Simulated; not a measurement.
## The (120) surface of alpha gallium in its 1x1 cell, outermost plane spacing 1.11 Å in the ideal cut

These are PBE (plane waves to 420 eV, PAW) values and carry that method's errors.

Slab: 32 atoms, 11.5 Å thick at the start; k 8x4x1, smearing 0.1 eV, dipole-corrected; all atoms relaxed, some moving by as much as 2.4 Å, so the relaxed faces are far from the ideal cut; held to the start's symmetry, so lower structures may exist; no spin, no spin-orbit, no U.

The surface energy (mean of both faces) is 0.56 J/m^2, the surface energy before relaxation is 0.87 J/m² and the work function of the top face comes out as 4.18 eV. The energy released by relaxation is 2.20 eV and the cost is around 100 core-minutes (rough).
